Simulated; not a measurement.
# Contacts to C-dia (111, C face)

Plane-wave PAW runs of the program at PBE, 420 eV, without spin–orbit coupling and spin-polarised for magnetic metals alone: periodic stacks cut from bulk faces, the metal strained to the host (the strain listed is the mean of two in-plane strains, which in (1) and (5) are several percent each and of opposite sign, so that they nearly cancel), one local minimum each, barriers from the potential line-up.

```tsv
metal face	host face	atoms; faces of host | metal; metal's strain (%)
(1) MoSi2 (101)	C-dia (111)	90; C/C | Mo/Mo; +0.6
(2) MoSi2 (110)	C-dia (111)	54; C/C | MoSi/MoSi; -3.8
(3) NiSi (100)	C-dia (111)	126; C/C | Si/Si; +1.2
(4) NiSi2 (111)	C-dia (111)	125; C/C | Si/Si; +0.2
(5) WSi2 (101)	C-dia (111)	94; C/C | Si/Si; +0.4
```

Question: Estimate the barriers, and say how widely the hole barrier spreads over these metals and faces.

Answer: 
```tsv
metal face	host face	atoms; faces of host | metal; metal's strain (%)	hole barrier (eV)	electron barrier (eV)
(1) MoSi2 (101)	C-dia (111)	90; C/C | Mo/Mo; +0.6	1.03	3.10
(2) MoSi2 (110)	C-dia (111)	54; C/C | MoSi/MoSi; -3.8	0.45	3.67
(3) NiSi (100)	C-dia (111)	126; C/C | Si/Si; +1.2	0.50	3.62
(4) NiSi2 (111)	C-dia (111)	125; C/C | Si/Si; +0.2	0.50	3.62
(5) WSi2 (101)	C-dia (111)	94; C/C | Si/Si; +0.4	0.56	3.57
```

The hole barrier ranges from 0.45 to 1.03 eV.
